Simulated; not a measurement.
Functionals compared on the (100) surface of cubic HfO2 (a high-symmetry phase, unstable at 0 K and held by its symmetry) in its 1x1 cell (cut with top plane Hf, bottom plane Hf), relaxed from an ideal cut (the real face may reconstruct), outermost plane spacing 1.27 Å in the ideal cut (one of several cuts of this face), with 1 Hf a cell over the bulk's ratio, in the program (plane waves, PAW). The structure was relaxed with PBE; the other rows are single points on it, each with its references at the same level. Cutoff 420 eV (500 eV for r2SCAN). HSE06 used the coarser mesh 4x4x1.

Set-up: 16 atoms, Hf6O10, 12.7 Å thick at the start; mesh 7x7x1; 0.025 eV smearing; dipole correction on; all atoms relaxed; start symmetry kept, larger cells not searched; no spin, no spin-orbit, no U. These notes are the PBE run's. The ionisation potential is counted from the bulk valence edge, lined up by the potential in the slab's middle. This Hf-rich slab has filled levels above that edge: its own highest one lies only 4.81 eV below the vacuum level in PBE.

```csv
functional,ionisation potential (eV),rough cost of the single point
PBE,8.30,–
LDA,8.31,around 90 core-seconds (rough)
PBEsol,8.25,around 100 core-seconds (rough)
RPBE,8.28,about 90 core-seconds (a rough figure)
r2SCAN,8.87,roughly 2.6 core-minutes
HSE06,9.72,about 12 core-minutes (a rough figure)
```

The program is a code for electronic structure.
